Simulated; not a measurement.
We look at the energy of the reaction between neutral defects in SiC (3C, zinc blende, F-43m). Reaction: 63 SiC (3C, zinc blende) → cell A + cell B. The sign is products less reactants.

Cell A: a supercell of 64 sites of SiC (3C, zinc blende, F-43m) with one empty C site amid 4 Si, which keep tetrahedral symmetry here (cell P-43m), without the Jahn–Teller pairing known to lower the neutral carbon vacancy; spin state with PBE: run without spin, k-point mesh 3×3×3.
```
CELL_PARAMETERS angstrom
      8.75945     0.00000     0.00000
      0.00000     8.75945     0.00000
      0.00000     0.00000     8.75945
ATOMIC_POSITIONS crystal
  Si 0.12498 0.12498 0.37558
  Si 0.12498 0.37558 0.12498
  Si 0.37558 0.12498 0.12498
  Si 0.37507 0.37507 0.37507
  C  0.00111 0.24967 0.24967
  C  0.24967 0.00111 0.24967
  C  0.24967 0.24967 0.00111
  Si 0.12772 0.12772 0.87228
  Si 0.12583 0.37516 0.62484
  Si 0.37516 0.12583 0.62484
  Si 0.37516 0.37516 0.87417
  C  0.00000 0.00000 0.50000
  C  0.99889 0.24967 0.75033
  C  0.24967 0.99889 0.75033
  C  0.24993 0.24993 0.50001
  Si 0.12583 0.62484 0.37516
  Si 0.12772 0.87228 0.12772
  Si 0.37516 0.62484 0.12583
  Si 0.37516 0.87417 0.37516
  C  0.00000 0.50000 0.00000
  C  0.99889 0.75033 0.24967
  C  0.24993 0.50001 0.24993
  C  0.24967 0.75033 0.99889
  Si 0.12498 0.62442 0.87502
  Si 0.12498 0.87502 0.62442
  Si 0.37507 0.62493 0.62493
  Si 0.37558 0.87502 0.87502
  C  0.00000 0.50000 0.50000
  C  0.00111 0.75033 0.75033
  C  0.24993 0.49999 0.75007
  C  0.24993 0.75007 0.49999
  Si 0.62484 0.12583 0.37516
  Si 0.62484 0.37516 0.12583
  Si 0.87228 0.12772 0.12772
  Si 0.87417 0.37516 0.37516
  C  0.50000 0.00000 0.00000
  C  0.50001 0.24993 0.24993
  C  0.75033 0.99889 0.24967
  C  0.75033 0.24967 0.99889
  Si 0.62442 0.12498 0.87502
  Si 0.62493 0.37507 0.62493
  Si 0.87502 0.12498 0.62442
  Si 0.87502 0.37558 0.87502
  C  0.50000 0.00000 0.50000
  C  0.49999 0.24993 0.75007
  C  0.75033 0.00111 0.75033
  C  0.75007 0.24993 0.49999
  Si 0.62493 0.62493 0.37507
  Si 0.62442 0.87502 0.12498
  Si 0.87502 0.62442 0.12498
  Si 0.87502 0.87502 0.37558
  C  0.50000 0.50000 0.00000
  C  0.49999 0.75007 0.24993
  C  0.75007 0.49999 0.24993
  C  0.75033 0.75033 0.00111
  Si 0.62484 0.62484 0.87417
  Si 0.62484 0.87417 0.62484
  Si 0.87417 0.62484 0.62484
  Si 0.87228 0.87228 0.87228
  C  0.50000 0.50000 0.50000
  C  0.50001 0.75007 0.75007
  C  0.75007 0.50001 0.75007
  C  0.75007 0.75007 0.50001
```

Cell B: a supercell of 64 sites of SiC (3C, zinc blende, F-43m) with one empty Si site amid 4 C; spin state with PBE: moments up on 3 and down on 1 atoms, net moment 2.0 μB a cell, k-point mesh 3×3×3.
```yaml
crystal:
  lattice:
    - [8.75945, 0.00000, 0.00000]
    - [0.00000, 8.75945, 0.00000]
    - [0.00000, 0.00000, 8.75945]
  atoms:
    - { symbol: Si, position: [0.12600, 0.37569, 0.12476] }
    - { symbol: Si, position: [0.37438, 0.12829, 0.12563] }
    - { symbol: Si, position: [0.37526, 0.37569, 0.37402] }
    - { symbol: C, position: [0.99919, 0.00011, 0.99954] }
    - { symbol: C, position: [0.98715, 0.26290, 0.23628] }
    - { symbol: C, position: [0.26115, 0.98890, 0.23886] }
    - { symbol: C, position: [0.24994, 0.25087, 0.99954] }
    - { symbol: Si, position: [0.12478, 0.12528, 0.87504] }
    - { symbol: Si, position: [0.12340, 0.37501, 0.62496] }
    - { symbol: Si, position: [0.37525, 0.12406, 0.62565] }
    - { symbol: Si, position: [0.37500, 0.37552, 0.87485] }
    - { symbol: C, position: [0.98716, 0.98631, 0.51284] }
    - { symbol: C, position: [0.99959, 0.25046, 0.75049] }
    - { symbol: C, position: [0.25000, 0.00006, 0.75059] }
    - { symbol: C, position: [0.26372, 0.26288, 0.51284] }
    - { symbol: Si, position: [0.12477, 0.62507, 0.37523] }
    - { symbol: Si, position: [0.12178, 0.87566, 0.12563] }
    - { symbol: Si, position: [0.37460, 0.62568, 0.12540] }
    - { symbol: Si, position: [0.37438, 0.87566, 0.37823] }
    - { symbol: C, position: [0.99960, 0.50116, 0.99931] }
    - { symbol: C, position: [0.99920, 0.74957, 0.25006] }
    - { symbol: C, position: [0.24999, 0.50064, 0.25002] }
    - { symbol: C, position: [0.24982, 0.75019, 0.00014] }
    - { symbol: Si, position: [0.12435, 0.62537, 0.87531] }
    - { symbol: Si, position: [0.12599, 0.87480, 0.62564] }
    - { symbol: Si, position: [0.37500, 0.62490, 0.62548] }
    - { symbol: Si, position: [0.37460, 0.87545, 0.87563] }
    - { symbol: C, position: [0.99958, 0.50052, 0.50043] }
    - { symbol: C, position: [0.99960, 0.74936, 0.75111] }
    - { symbol: C, position: [0.24997, 0.50101, 0.75096] }
    - { symbol: C, position: [0.24994, 0.74958, 0.50081] }
    - { symbol: Si, position: [0.62497, 0.12527, 0.37523] }
    - { symbol: Si, position: [0.62515, 0.37552, 0.12499] }
    - { symbol: Si, position: [0.87436, 0.12406, 0.12476] }
    - { symbol: Si, position: [0.87503, 0.37500, 0.37660] }
    - { symbol: C, position: [0.49984, 0.00022, 0.00015] }
    - { symbol: C, position: [0.50047, 0.25086, 0.25006] }
    - { symbol: C, position: [0.74941, 0.00006, 0.25001] }
    - { symbol: C, position: [0.74888, 0.25044, 0.99931] }
    - { symbol: Si, position: [0.62467, 0.12570, 0.87532] }
    - { symbol: Si, position: [0.62460, 0.37539, 0.62533] }
    - { symbol: Si, position: [0.87503, 0.12662, 0.62498] }
    - { symbol: Si, position: [0.87467, 0.37538, 0.87540] }
    - { symbol: C, position: [0.50047, 0.00010, 0.50082] }
    - { symbol: C, position: [0.50068, 0.25045, 0.75111] }
    - { symbol: C, position: [0.74904, 0.00007, 0.75097] }
    - { symbol: C, position: [0.74952, 0.25046, 0.50042] }
    - { symbol: Si, position: [0.62467, 0.62536, 0.37564] }
    - { symbol: Si, position: [0.62437, 0.87544, 0.12540] }
    - { symbol: Si, position: [0.87453, 0.62489, 0.12499] }
    - { symbol: Si, position: [0.87436, 0.87478, 0.37401] }
    - { symbol: C, position: [0.49971, 0.50059, 0.00030] }
    - { symbol: C, position: [0.49985, 0.75019, 0.25018] }
    - { symbol: C, position: [0.74903, 0.50101, 0.25003] }
    - { symbol: C, position: [0.74947, 0.75034, 0.00030] }
    - { symbol: Si, position: [0.62468, 0.62537, 0.87533] }
    - { symbol: Si, position: [0.62515, 0.87503, 0.62548] }
    - { symbol: Si, position: [0.87467, 0.62544, 0.62534] }
    - { symbol: Si, position: [0.87453, 0.87504, 0.87486] }
    - { symbol: C, position: [0.50068, 0.50116, 0.50040] }
    - { symbol: C, position: [0.49971, 0.75034, 0.75055] }
    - { symbol: C, position: [0.74967, 0.50038, 0.75033] }
    - { symbol: C, position: [0.74889, 0.74936, 0.50040] }
```

Reference: SiC (3C, zinc blende, F-43m), 64 atoms in the cell, the relaxed perfect crystal repeated, atoms not moved again, k-point mesh 3×3×3 on the run's own vectors.

Computed with an electronic-structure code (plane waves, PAW), the program's default PAW set, cutoff 420 eV. The structures are at rest with PBE, within the held lattices; other levels are single points on them. HSE06 runs on coarser k-point meshes, mended by the PBE difference between the two meshes. Some cells are metallic or hold partly filled levels, where a hybrid on a coarse mesh is less sure. Neutral cells; Fermi-Dirac smearing of at most 0.05 eV in the solids, energies taken to zero width. The lattices are those relaxed with PBE, so at other levels the solids can be strained, which adds to the spread. Larger cells are relaxed from a start prepared with the learned potential CHGNet, on a coarser mesh till forces fall under 0.03 eV/Å, which some starts already meet. A dispersion term (D3(BJ), or D4 for r2SCAN) was computed beside these levels and is taken off wherever the name lacks it. Nuclei at rest; no vibrational terms. No structure search was made; lower ones may exist. No search over spin orders was made beyond those shown. No correction for cell size.

What value does PBE give?

11.82 eV, for 63 SiC (3C, zinc blende) → cell A + cell B.

How does the value move with the functional?


```tsv
Functional	value (eV)	less PBE
HSE06	13.28	1.46
```

The levels shown span 1.46 eV, from PBE (11.82) to HSE06 (13.28).

The program is a quantum-chemistry and plane-wave code.
